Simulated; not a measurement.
## Fermi-surface data of BeCo (Pm-3m)

Given:

```
BeCo
1.0
    2.56625     0.00000     0.00000
    0.00000     2.56625     0.00000
    0.00000     0.00000     2.56625
Be Co
1 1
Direct
  0.00000   0.00000   0.00000
  0.50000   0.50000   0.50000
```
The run started spin-polarised and ended ferromagnetic, with the moment on Co.

The numbers are results of PBEsol, rigid bands (plane waves, PAW, scalar-relativistic), not measurements. Cell: cell and atoms relaxed with PBEsol.

```yaml
density of states at the Fermi level: 1.73 states/(eV·cell), both spins
bare Sommerfeld coefficient: 2.0 mJ/(mol of atoms·K²)
drude_plasma_energy: 7.2 eV
root-mean-square Fermi velocity: 4.4e5 m/s
resistivity times τ: 9.5 ×10⁻²² Ω·m·s
spin_polarisation_of_the_density_of_states: -0.58
spin polarisation of the conductivity (equal τ): -0.14
```

A metal at this level (no band gap); rigid bands, thermally averaged at 300 K, both spins. The ferromagnetic order is imposed at its 0 K moment, whatever the Curie temperature. Spin-orbit coupling is left out. τ is one relaxation time for all states.

Formula and space group known from diffraction (Crystallography Open Database), not checked to be the room-temperature form: BeCo (Pm-3m).
